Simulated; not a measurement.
Results of Hartree–Fock (PAW) for MgB4 (Pnma, No. 62).

Run with plane-wave cutoff 460 eV, 6×4×4 k mesh (along the axes of the cell as run), Fermi–Dirac smearing 0.01 eV, scalar-relativistic PAW data made under PBE.

Cell (measured lattice):

```cif
data_B16Mg4
_chemical_formula_sum 'Mg4 B16'
_space_group_name_H-M_alt 'Pnma'
_space_group_IT_number 62
_space_group_name_Hall '-P 2ac 2n'
_cell_length_a 5.46400
_cell_length_b 4.42800
_cell_length_c 7.47200
_cell_angle_alpha 90.000
_cell_angle_beta 90.000
_cell_angle_gamma 90.000
loop_
_atom_site_label
_atom_site_type_symbol
_atom_site_symmetry_multiplicity
_atom_site_Wyckoff_symbol
_atom_site_fract_x
_atom_site_fract_y
_atom_site_fract_z
_atom_site_occupancy
Mg1 Mg 4 c 0.05131 0.25000 0.36362 1
B1 B 4 c 0.22451 0.25000 0.65626 1
B2 B 4 c 0.05801 0.25000 0.85340 1
B3 B 8 d 0.13079 0.05790 0.06543 1
```

### Question
Give the computed band gap and smallest direct gap on the k points sampled.

### Answer

- band gap = 4.50 eV (indirect)
- smallest direct gap on the k points sampled = 5.16 eV

Note: cell and atoms aren't relaxed at this level (largest force component 0.41 eV/Å, pressure 1.3 GPa).

Computed values are for the static lattice.

Cost on a shared machine: roughly 25 core-minutes.

The program is a quantum-chemistry and plane-wave code.
